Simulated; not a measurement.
**Na3Sb, pressure series**

Consider Na$_{3}$Sb (space group P6_3/mmc, No. 194; a = 5.312 Å, c = 9.453 Å).

Cell and atoms are relaxed at each pressure.

Computed with PBEsol, no spin-orbit coupling.

Notes on the quantities. enthalpy: H = E + PV relative to the base's energy.

| change | band gap | electron mass | enthalpy | volume per atom |
|---|---|---|---|---|
| base | 0.43 eV | 0.076 mₑ along c, 0.061 mₑ across (at Γ) | – | 28.88 Å³ |
| pressure −1 GPa | 0.30 eV | 0.067 mₑ along c, 0.046 mₑ across (at Γ) | -0.19 eV/atom | 30.52 Å³ |
| pressure 0.3 GPa | 0.46 eV | 0.078 mₑ along c, 0.065 mₑ across (at Γ) | +0.05 eV/atom | 28.46 Å³ |
| pressure 0.7 GPa | 0.51 eV | 0.080 mₑ along c, 0.070 mₑ across (at Γ) | +0.12 eV/atom | 27.96 Å³ |
| pressure 1.5 GPa | 0.59 eV | 0.085 mₑ along c, 0.078 mₑ across (at Γ) | +0.26 eV/atom | 27.06 Å³ |
| pressure 3 GPa | 0.73 eV | 0.091 mₑ (at Γ) | +0.51 eV/atom | 25.72 Å³ |
| pressure 5 GPa | 0.90 eV | 0.097 mₑ along c, 0.10 mₑ across (at Γ) | +0.82 eV/atom | 24.32 Å³ |
| pressure 7.5 GPa | 1.07 eV | 0.10 mₑ along c, 0.12 mₑ across (at Γ) | +1.19 eV/atom | 22.98 Å³ |
| pressure 10 GPa | 1.22 eV | 0.11 mₑ along c, 0.13 mₑ across (at Γ) | +1.54 eV/atom | 21.92 Å³ |

With Sb present, leaving out spin-orbit coupling can change the band edges. Load acts through the strain it causes; cell and atoms are relaxed under it. Masses are band curvatures over ±0.01 Å⁻¹ around the edge. No phonon test of stability was made. No other phases were tried under pressure. A zero or small gap of Na3Sb under pressure −1 GPa can be the functional's error rather than a property of the material.
